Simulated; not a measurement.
CsCl-type TiCo was calculated with rVV10 (plane waves, PAW).

Numerical settings: plane-wave cutoff 520 eV, 18×18×18 k mesh, Fermi–Dirac smearing 0.05 eV, no spin polarisation, scalar-relativistic PAW data made under PBE.

Pressure at four volumes; x = ln(V/13.261 Å³). One pressure is withheld.

```json
[
 {"V (Å³/atom)": "12.466", "x": "-0.0618", "P (GPa)": "?"},
 {"V (Å³/atom)": "12.731", "x": "-0.0408", "P (GPa)": "7.98"},
 {"V (Å³/atom)": "13.261", "x": "0.0000", "P (GPa)": "0.01"},
 {"V (Å³/atom)": "14.057", "x": "0.0583", "P (GPa)": "-9.25"}
]
```

Q: Pass a parabola P(x) through the three rows shown, estimate the bulk modulus and its pressure derivative near zero pressure, and predict the withheld pressure.

A: Slopes between the rows: (0.01 − (7.98))/(0.0000 − (-0.0408)) = -195.34 and (-9.25 − (0.01))/(0.0583 − (0.0000)) = -158.83 GPa. Their difference over the span 0.0991 is c = 36.51/0.0991 = 368.4 GPa, so P(x) = 7.98 + (-195.34)(x − (-0.0408)) + 368.4 (x − (-0.0408))(x − (0.0000)). At the middle row B = −dP/dx = −[-195.34 + 368.4 × 0.0408] = 180.3 GPa, and B′ = dB/dP = 2c/B = 4.1. At x = -0.0618 the parabola gives 12.56 GPa; the run gives 12.63 GPa. The Birch–Murnaghan fit to the energies at all volumes has B0 = 179 GPa and B′ = 4.2.

Measured, for comparison: bulk modulus 154 GPa (room temperature, no zero-point or thermal correction; as tabulated in Yamada et al. (2019), arXiv:1910.09660). Computed (rounded) less measured: bulk modulus +16 %.
